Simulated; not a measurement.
Start of a relaxation of fcc Al (1 1 1) on corundum (0 0 1) (film strained to the substrate, faces as cut), prepared with a machine-learned potential:

```xyz
84
Lattice="8.3290 0.0000 0.0005 0.0000 4.8088 0.0029 1.3896 2.0184 24.7154" Properties=species:S:1:pos:R:3 pbc="T T T"
Al     4.1659     2.4254     3.2850
Al     8.3304     4.8298     3.2867
Al     2.7781     4.8335     1.6576
Al     6.9426     2.4292     1.6564
Al     5.5556     4.8305     3.0114
Al     1.3910     2.4261     3.0097
Al     2.7779     4.8257     5.1384
Al     6.9424     2.4213     5.1372
O      1.3018     0.8216     2.1481
O      5.4663     3.2260     2.1498
O      4.2088     0.8996     2.1490
O      8.3733     3.3040     2.1507
O      4.2738     4.0755     4.3036
O      8.4383     1.6711     4.3024
O      6.8452     4.0942     4.3032
O      2.6807     1.6899     4.3015
O      5.5438     1.5027     4.3022
O      1.3793     3.9070     4.3034
O      6.9867     0.7497     2.1421
O      2.8222     3.1540     2.1433
Al     2.7776     4.8211     7.8250
Al     6.9421     2.4167     7.8239
Al     5.5540     4.8243     5.6374
Al     1.3896     2.4199     5.6357
Al     4.1659     2.4177     7.3171
Al     8.3304     4.8221     7.3188
Al     5.5538     4.8196     9.5063
Al     1.3893     2.4152     9.5046
O      4.0516     0.7464     6.4815
O      8.2161     3.1508     6.4832
O      2.7745     3.3537     6.4835
O      6.9390     0.9493     6.4823
O      2.8916     1.6840     8.6578
O      7.0561     4.0884     8.6595
O      5.4366     1.6786     8.6578
O      1.2721     4.0829     8.6590
O      4.1690     3.8853     8.6589
O      8.3335     1.4809     8.6577
O      1.5068     0.7518     6.4811
O      5.6713     3.1562     6.4828
Al     5.5536     4.8174    12.1320
Al     1.3891     2.4130    12.1303
Al     4.1656     2.4146    10.0037
Al     8.3301     4.8190    10.0054
Al     2.7773     4.8176    11.8574
Al     6.9418     2.4133    11.8562
Al     4.1654     2.4122    13.4814
Al     8.3299     4.8166    13.4831
O      6.8342     5.5699    10.8406
O      2.6697     3.1655    10.8389
O      5.5643     3.3337    10.8392
O      1.3998     0.9293    10.8376
O      1.4760     4.0168    12.9947
O      5.6404     1.6124    12.9935
O      4.1207     4.0900    12.9948
O      8.2852     1.6856    12.9936
O      2.7350     1.5351    12.9932
O      6.8995     3.9395    12.9949
O      4.2628     5.5515    10.8404
O      8.4273     3.1471    10.8392
Al     5.5532     4.8140    16.4232
Al     2.7767     4.8140    16.4219
Al     4.1651     2.4103    16.1404
Al     8.3295     4.8147    16.1421
Al     1.3887     2.4096    16.4215
Al     6.9413     2.4096    16.4207
Al     5.5442     3.2021    18.7411
Al     2.7849     3.2018    18.7409
Al     4.1645     5.6239    18.7400
Al     8.3290     3.2195    18.7388
Al     1.3797     5.6065    18.7423
Al     6.9494     5.6061    18.7426
Al     5.5412     6.4044    21.1475
Al     2.7853     6.4043    21.1487
Al     4.1632     3.9858    21.1329
Al     8.3277     6.3902    21.1346
Al     1.3767     4.0000    21.1458
Al     6.9498     3.9999    21.1475
Al     5.5479     4.7631    23.4667
Al     2.7750     4.7622    23.4652
Al     4.1615     2.3644    23.7286
Al     8.3260     4.7687    23.7303
Al     1.3834     2.3587    23.4650
Al     6.9395     2.3578    23.4640
```

Calculation: PBE (plane waves to 420 eV, PAW). Scalar-relativistic, without spin–orbit coupling; the runs are not spin-polarised. Its k-point mesh 3×6×1, Fermi–Dirac width 0.05 eV.

Held fixed: cell quantities a, b, gamma; free forces relaxed under 0.04 eV/Å.

**Question.** What does it relax into, and how much energy is released?

**Answer.** The energy falls by 3.434 eV, and the end has space group P-1.

```xyz
84
Lattice="8.3229 -0.0061 -0.3187 -0.0036 4.8052 -0.1857 0.4401 1.0470 24.0720" Properties=species:S:1:pos:R:3 pbc="T T T"
Al     3.6832     2.0095     2.9223
Al     7.8429     4.4090     2.6701
Al     2.3447     4.3464     1.1324
Al     6.5079     1.9408     1.0660
Al     5.0960     4.4400     2.4626
Al     0.9363     2.0405     2.7148
Al     2.3942     4.4774     4.6925
Al     6.5574     2.0717     4.6260
O      0.8132     0.4463     1.6673
O      4.9728     2.8458     1.4151
O      3.7255     0.4847     1.8278
O      7.8852     2.8843     1.5756
O      3.8760     3.6928     3.8095
O      8.0393     1.2872     3.7430
O      6.4010     3.6991     3.7071
O      2.2413     1.2995     3.9593
O      5.1203     1.1593     3.8704
O      0.9570     3.5649     3.9369
O      6.5130     0.3412     1.7555
O      2.3497     2.7468     1.8220
Al     2.4878     4.5784     7.3743
Al     6.6510     2.1728     7.3078
Al     5.1829     4.4897     5.0882
Al     1.0233     2.0901     5.3404
Al     3.8636     2.1544     6.9082
Al     8.0233     4.5540     6.6561
Al     5.3281     4.6427     8.9421
Al     1.1685     2.2431     9.1943
O      3.7161     0.4525     6.1346
O      7.8757     2.8520     5.8824
O      2.4432     3.0544     6.0813
O      6.6065     0.6488     6.0148
O      2.6389     1.4752     8.3336
O      6.7986     3.8747     8.0814
O      5.1792     1.4624     8.2193
O      1.0160     3.8680     8.2857
O      3.9082     3.6784     8.2012
O      8.0714     1.2728     8.1347
O      1.1758     0.4652     6.2489
O      5.3354     2.8648     5.9967
Al     5.4150     4.6922    11.5677
Al     1.2554     2.2927    11.8199
Al     3.9572     2.2554     9.5902
Al     8.1168     4.6550     9.3380
Al     2.6682     4.7233    11.3603
Al     6.8315     2.3177    11.2938
Al     4.0066     2.3865    13.1502
Al     8.1663     4.7860    12.8980
O      6.6350     5.4395    10.2208
O      2.4753     3.0399    10.4730
O      5.3944     3.1679    10.3456
O      1.2347     0.7683    10.5978
O      1.3784     3.8867    12.8676
O      5.5417     1.4811    12.8011
O      4.0017     3.9858    12.4603
O      8.1649     1.5802    12.3938
O      2.6294     1.4429    12.6404
O      6.7891     3.8425    12.3882
O      4.1101     5.4332    10.3232
O      8.2733     3.0276    10.2567
Al     4.6088     3.8511    15.5238
Al     1.8052     3.8056    14.8169
Al     3.2038     1.4176    15.6791
Al     7.3635     3.8171    15.4270
Al     0.4491     1.4516    15.7759
Al     5.9685     1.4000    14.7504
Al     4.7567     2.2374    17.8501
Al     1.9660     2.2450    18.1115
Al     3.3313     4.6313    17.9756
Al     7.4945     2.2257    17.9091
Al     0.5935     4.6431    17.9166
Al     6.1256     4.6446    17.8593
Al     4.8231     5.5330    20.2434
Al     2.0325     5.5407    20.5048
Al     3.4579     3.1469    20.3791
Al     7.6175     5.5464    20.1270
Al     0.6635     3.1334    20.4956
Al     6.1957     3.1351    20.4383
Al     4.9851     3.9732    23.5380
Al     2.1814     3.9276    22.8312
Al     3.5899     1.5563    22.8614
Al     7.7496     3.9558    22.6092
Al     0.8255     1.5736    23.7902
Al     6.3446     1.5220    22.7647
```
